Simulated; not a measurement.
Response to strain and stress in InP

The reference is InP in the zinc blende structure (space group F-43m, No. 216; a = 5.9595 Å). Axes: x, y, z lie along the cube axes.

Strains are applied to the cell and any free atomic positions relax; under stress the whole cell relaxes.

All numbers come from DFT with PBE, PAW potentials and a 420 eV plane-wave cutoff, no SOC.

Candidates:
(a) uniaxial stress, 1 GPa tension along x
(b) isotropic strain +0.67 %
(c) uniaxial strain ε_yy = −1.15 %

Base values:

- Band gap = 0.44 eV

Question: Order them by band gap, highest first.

Answer: (c) uniaxial strain ε_yy = −1.15 % (0.47 eV), (a) uniaxial stress, 1 GPa tension along x (0.37 eV), (b) isotropic strain +0.67 % (0.33 eV)

Beyond what the load breaks, stability against distortions was not tested.
